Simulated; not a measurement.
Band offsets of CdTe less MgTe at a (110) junction, both in the zinc blende type (MgTe held in this type, which need not be the stable form) on the lattice of InSb, plain interfaces, from a 7/7 superlattice relaxed at PBE. Every level ran on that geometry; hybrids on coarser meshes.

Methods: PBE (plane waves to 420 eV, PAW); HSE06 (plane waves to 420 eV, PAW). Geometries and values that name no level are of the first. Scalar-relativistic, without spin–orbit coupling; with elements this heavy it can move edges by tenths of an eV. Its k-point mesh 5×4×1, Fermi–Dirac width 0.01 eV. HSE06 ran on meshes of its own (4×3×5, 4×3×4, 4×3×1); its edges and gaps are taken over the mesh and over extra points off it, mostly where PBE has its edges.

```csv
level,valence offset (eV),conduction offset (eV),alignment
PBE,+0.46,-1.07,type I
"HSE06 edges, PBE line-up",…,…,…
HSE06,…,…,–
```

Q: What belongs in the gaps?

A: 
- HSE06 edges, PBE line-up, valence offset (eV): +0.51
- HSE06 edges, PBE line-up, conduction offset (eV): -1.01
- HSE06 edges, PBE line-up, alignment: type I
- HSE06, valence offset (eV): +0.50
- HSE06, conduction offset (eV): -1.03

Against the last row, PBE's valence offset differs by -0.04 eV and its conduction offset by -0.04 eV (PBE less that row).
